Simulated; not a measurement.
Band offsets of CdS less InAs at a (10-10) junction, both in the wurtzite type (InAs held in this type, which need not be the stable form) on the lattice of InAs, plain interfaces, from a 4/4 superlattice relaxed at PBE. Every level ran on that geometry; hybrids on coarser meshes.

Values marked by level come from PBE (plane waves to 420 eV, PAW); HSE06 (plane waves to 420 eV, PAW); HSE06 with spin-orbit coupling (plane waves to 420 eV, PAW). Geometries and values that name no level are of the first. Values not marked SOC have no spin–orbit coupling; PBE gaps are too small against experiment. Its k-point mesh 7×5×1, Fermi–Dirac width 0.01 eV. HSE06 ran on meshes of its own (5×3×3, 4×3×1, 4×3×2, 4×3×3); its edges and gaps are taken over the mesh and over extra points off it, mostly where PBE has its edges.

| level | valence offset (eV) | conduction offset (eV) | alignment |
|---|---|---|---|
| HSE06 | -1.26 | +0.31 | – |
| HSE06+SOC | -1.37 | +0.28 | type I |
